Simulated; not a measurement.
Take FeB4 (space group Pnnm, No. 58; a = 4.4651 Å, b = 5.2606 Å, c = 2.9887 Å) as the base. Axes: x, y, z lie along a, b, c of the conventional cell.

Computed with PBEsol (plane waves to 420 eV, PAW, scalar-relativistic without spin-orbit coupling).

One change was made to it. Results:

The shortest interatomic distance decreases by 0.006 Å (1.699 Å → 1.693 Å); the space group is still Pnnm (No. 58); the energy goes up by 5.1 meV/atom; the pressure goes from zero to 6.1 GPa.

**Question.** Which change produced these results?
A. strain tensor (xx, yy, zz, yz, xz, xy) = (+0.65, −2.08, +0.63, +0.03, −0.09, +0.62) %
B. isotropic strain −5.31 %
C. uniaxial strain ε_xx = −2.28 %

**Answer.** C, uniaxial strain ε_xx = −2.28 %. For comparison, the energy relative to the base in the other runs: strain tensor (xx, yy, zz, yz, xz, xy) = (+0.65, −2.08, +0.63, +0.03, −0.09, +0.62) % gives +8.1 meV/atom; isotropic strain −5.31 % gives +194 meV/atom.

The k-mesh was thinned below the usual density for a cell of low symmetry. For a metal this mesh is rough: anisotropic stresses are uncertain by several tenths of a GPa, and small strain energies follow. Relaxations keep the symmetry of their start, so a distortion to a lower symmetry or another phase is not found. The cell may lie outside the range where this phase exists. Starting moments died away in a run here; a magnetic solution may still exist. Run without spin polarisation: FeB4.

The program is a code for electronic structure.
